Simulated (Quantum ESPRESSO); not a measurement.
**A self-consistent single point of Y2Si3Pd (P6_3/mmc, 24 atoms in the cell) with Quantum ESPRESSO**

Method of the run: PBEsol, PseudoDojo standard norm-conserving (PBESOL) pseudopotentials (plane waves; Quantum ESPRESSO).

The input file:

```fortran
&CONTROL
  calculation = 'scf'
  prefix = 'run'
  outdir = './tmp'
  pseudo_dir = './'
  tprnfor = .true.
  tstress = .true.
/
&SYSTEM
  ibrav = 4
  celldm(1) = 15.5459828518
  celldm(3) = 0.962505700785
  nat = 24
  ntyp = 3
  ecutwfc = 85
  occupations = 'smearing'
  smearing = 'methfessel-paxton'
  degauss = 0.0099958
/
&ELECTRONS
  conv_thr = 1.0d-10
/
ATOMIC_SPECIES
Y     88.9058  Y.upf
Si    28.0850  Si.upf
Pd   106.4200  Pd.upf
ATOMIC_POSITIONS {crystal}
Y     0.0236000000    0.5118000000    0.7500000000
Y     0.9764000000    0.4882000000    0.2500000000
Y     0.5118000000    0.0236000000    0.2500000000
Y     0.4882000000    0.9764000000    0.7500000000
Y     0.4882000000    0.5118000000    0.7500000000
Y     0.5118000000    0.4882000000    0.2500000000
Y     0.0000000000    0.0000000000    0.7500000000
Y     0.0000000000    0.0000000000    0.2500000000
Si    0.3311800000    0.1655900000    0.5023000000
Si    0.6688200000    0.8344100000    0.4977000000
Si    0.1655900000    0.3311800000    0.0023000000
Si    0.8344100000    0.6688200000    0.9977000000
Si    0.8344100000    0.1655900000    0.5023000000
Si    0.1655900000    0.8344100000    0.4977000000
Si    0.6688200000    0.8344100000    0.0023000000
Si    0.3311800000    0.1655900000    0.9977000000
Si    0.8344100000    0.6688200000    0.5023000000
Si    0.1655900000    0.3311800000    0.4977000000
Si    0.1655900000    0.8344100000    0.0023000000
Si    0.8344100000    0.1655900000    0.9977000000
Pd    0.6666666667    0.3333333333    0.5422300000
Pd    0.3333333333    0.6666666667    0.4577700000
Pd    0.3333333333    0.6666666667    0.0422300000
Pd    0.6666666667    0.3333333333    0.9577700000
K_POINTS {automatic}
3 3 3  0 0 0
```

Output (repeated stretches shortened):

```
     G-vector sticks info
     --------------------
     sticks:   dense  smooth     PW     G-vecs:    dense   smooth      PW
     Sum        5671    5671   1507               331797   331797   45699

     bravais-lattice index     =            4
     lattice parameter (alat)  =      15.5460  a.u.
     unit-cell volume          =    3131.7602 (a.u.)^3
     number of atoms/cell      =           24
     number of atomic types    =            3
     number of electrons       =       208.00
     number of Kohn-Sham states=          125
     kinetic-energy cutoff     =      85.0000  Ry
     charge density cutoff     =     340.0000  Ry
     scf convergence threshold =      1.0E-10
     mixing beta               =       0.7000
     number of iterations used =            8  plain     mixing
     Exchange-correlation= PBESOL
                           (   1   4  10   8   0   0   0)

     crystal axes: (cart. coord. in units of alat)
               a(1) = (   1.000000   0.000000   0.000000 )
               a(2) = (  -0.500000   0.866025   0.000000 )
               a(3) = (   0.000000   0.000000   0.962506 )

     reciprocal axes: (cart. coord. in units 2 pi/alat)
               b(1) = (  1.000000  0.577350 -0.000000 )
               b(2) = (  0.000000  1.154701  0.000000 )
               b(3) = (  0.000000 -0.000000  1.038955 )

     ./Y.upf
     Pseudo is Norm-conserving + core correction, Zval = 11.0
     Using radial grid of 1746 points,  6 beta functions with:

     ./Si.upf
     Pseudo is Norm-conserving + core correction, Zval =  4.0
     Using radial grid of 1510 points,  6 beta functions with:

     ./Pd.upf
     Pseudo is Norm-conserving + core correction, Zval = 18.0
     Using radial grid of 1238 points,  6 beta functions with:

     atomic species   valence    mass     pseudopotential
     Y                11.00    88.90580     Y ( 1.00)
     Si                4.00    28.08500     Si( 1.00)
   [... lines left out ...]
        19        Si     tau(  19) = (  -0.2516150   0.7226203   0.0022138  )
        20        Si     tau(  20) = (   0.7516150   0.1434051   0.9602919  )
        21        Pd     tau(  21) = (   0.5000000   0.2886751   0.5218995  )
        22        Pd     tau(  22) = (  -0.0000000   0.5773503   0.4406062  )
        23        Pd     tau(  23) = (  -0.0000000   0.5773503   0.0406466  )
        24        Pd     tau(  24) = (   0.5000000   0.2886751   0.9218591  )

     number of k points=     6  Methfessel-Paxton smearing, width (Ry)=  0.0100
                       cart. coord. in units 2pi/alat
        k(    1) = (   0.0000000   0.0000000   0.0000000), wk =   0.0740741
        k(    2) = (   0.0000000   0.0000000   0.3463183), wk =   0.1481481
        k(    3) = (   0.0000000   0.3849002   0.0000000), wk =   0.4444444
        k(    4) = (   0.0000000   0.3849002   0.3463183), wk =   0.8888889
        k(    5) = (   0.3333333   0.5773503   0.0000000), wk =   0.1481481
        k(    6) = (   0.3333333   0.5773503   0.3463183), wk =   0.2962963

     Dense  grid:   331797 G-vectors     FFT dimensions: (  96,  96,  90)

     Initial potential from superposition of free atoms

     starting charge     207.9593, renormalised to     208.0000
     Self-consistent Calculation

     iteration #  1     ecut=    85.00 Ry     beta= 0.70
     Davidson diagonalization with overlap
     ethr =  1.00E-02,  avg # of iterations =  4.0

     total energy              =   -1823.32734655 Ry
     estimated scf accuracy    <      15.07797681 Ry

     iteration #  2     ecut=    85.00 Ry     beta= 0.70
     Davidson diagonalization with overlap
     ethr =  7.25E-03,  avg # of iterations =  3.0

     total energy              =   -1826.96719227 Ry
     estimated scf accuracy    <      76.98936713 Ry

     iteration #  3     ecut=    85.00 Ry     beta= 0.70
     Davidson diagonalization with overlap
     ethr =  7.25E-03,  avg # of iterations =  4.8

     total energy              =   -1834.30939181 Ry
     estimated scf accuracy    <       7.87212608 Ry

   [... 11 blocks of this kind left out ...]

     iteration # 15     ecut=    85.00 Ry     beta= 0.70
     Davidson diagonalization with overlap
     ethr =  3.83E-13,  avg # of iterations =  2.7

     total energy              =   -1834.65607592 Ry
     estimated scf accuracy    <          2.4E-10 Ry

     iteration # 16     ecut=    85.00 Ry     beta= 0.70
     Davidson diagonalization with overlap
     ethr =  1.16E-13,  avg # of iterations =  4.8
     End of self-consistent calculation

          k = 0.0000 0.0000 0.0000 ( 41563 PWs)   bands (ev):

   -73.2439 -73.2439 -73.2433 -73.2433 -39.0828 -39.0828 -39.0826 -39.0826
   -39.0815 -39.0815 -39.0814 -39.0814 -38.8645 -38.8643 -38.8509 -38.8509
   -30.6330 -30.6256 -30.6236 -30.6236 -30.6177 -30.6177 -30.3936 -30.3862
   -10.8242 -10.7875 -10.7875 -10.7509 -10.7509 -10.7402 -10.7224 -10.7224
   -10.7119 -10.6682 -10.6584 -10.6526 -10.6526 -10.6399 -10.6350 -10.5921
   -10.5921 -10.5830 -10.5830 -10.4711 -10.4481 -10.4481 -10.4253 -10.4253
     0.7376   1.7812   2.4429   2.4429   2.5554   2.5554   3.9699   3.9699
     4.9703   4.9703   5.3990   5.5122   5.7601   6.5604   6.8806   6.8806
     6.9923   7.3481   7.3481   7.4282   7.4282   7.5145   7.5145   7.6575
     7.6809   7.6809   7.6978   7.8278   7.8278   8.1485   8.1485   8.1755
     8.1962   8.4179   8.4179   9.1033   9.2523   9.4677   9.4677   9.7762
     9.7762   9.8500   9.8500  10.2752  10.2752  10.4337  10.4337  10.4514
    10.5371  10.7118  10.7118  10.8141  10.8900  11.4052  11.4052  12.0765
    12.1658  12.1658  12.4182  12.4182  12.4364  13.3554  13.3554  13.3916
    13.4583  13.4583  13.6751  13.8908  13.8908  14.0526  14.4879  14.4909
    14.4909  14.5682  14.5682  14.7656  14.8551

          k = 0.0000 0.0000 0.3463 ( 41468 PWs)   bands (ev):

   -73.2439 -73.2439 -73.2433 -73.2433 -39.0827 -39.0827 -39.0826 -39.0826
   -39.0815 -39.0815 -39.0814 -39.0814 -38.8644 -38.8643 -38.8510 -38.8510
   -30.6311 -30.6274 -30.6221 -30.6221 -30.6191 -30.6191 -30.3917 -30.3881
   -10.7866 -10.7545 -10.7545 -10.7436 -10.7436 -10.7323 -10.7296 -10.7296
   -10.7224 -10.7044 -10.6869 -10.6869 -10.6538 -10.6445 -10.5949 -10.5897
   -10.5897 -10.5851 -10.5851 -10.5130 -10.4424 -10.4424 -10.4310 -10.4310
     0.9567   1.4674   2.4722   2.4722   2.5284   2.5284   4.1698   4.1698
     4.6527   4.6527   5.4275   5.4861   6.0391   6.6552   6.9982   6.9982
     7.1766   7.2292   7.2292   7.5538   7.5538   7.5957   7.5957   7.6832
     7.6832   7.7817   7.7972   7.8008   7.8008   8.0500   8.1834   8.1834
   [... lines left out ...]
     the Fermi energy is    11.9752 ev
!    total energy              =   -1834.65607592 Ry
   [... lines left out ...]
     atom   12 type  2   force =    -0.00000000   -0.00623059   -0.00030946
     atom   13 type  2   force =    -0.00539585    0.00311530    0.00030946
     atom   14 type  2   force =     0.00539585   -0.00311530   -0.00030946
     atom   15 type  2   force =    -0.00539585   -0.00311530    0.00030946
     atom   16 type  2   force =     0.00539585    0.00311530   -0.00030946
     atom   17 type  2   force =     0.00000000   -0.00623059    0.00030946
     atom   18 type  2   force =     0.00000000    0.00623059   -0.00030946
     atom   19 type  2   force =     0.00539585   -0.00311530    0.00030946
     atom   20 type  2   force =    -0.00539585    0.00311530   -0.00030946
     atom   21 type  3   force =    -0.00000000   -0.00000000   -0.00389940
     atom   22 type  3   force =    -0.00000000   -0.00000000    0.00389940
     atom   23 type  3   force =     0.00000000   -0.00000000   -0.00389940
     atom   24 type  3   force =     0.00000000    0.00000000    0.00389940

     Total force =     0.025001     Total SCF correction =     0.000004

          total   stress  (Ry/bohr**3)                   (kbar)     P=      -40.84
  -0.00028933   0.00000000   0.00000000          -42.56        0.00        0.00
   0.00000000  -0.00028933   0.00000000            0.00      -42.56        0.00
   0.00000000   0.00000000  -0.00025422            0.00        0.00      -37.40

   JOB DONE.
```

The run converged in 16 iterations.

The starting cell comes from a database of computed structures (which also holds hypothetical and non-ambient phases and stackings), without a prior relaxation at this level. Spin polarisation is off. With a pressure of about -4 GPa the cell is away from its equilibrium volume at this level.

Cost on one core of a shared machine: roughly 30 min.
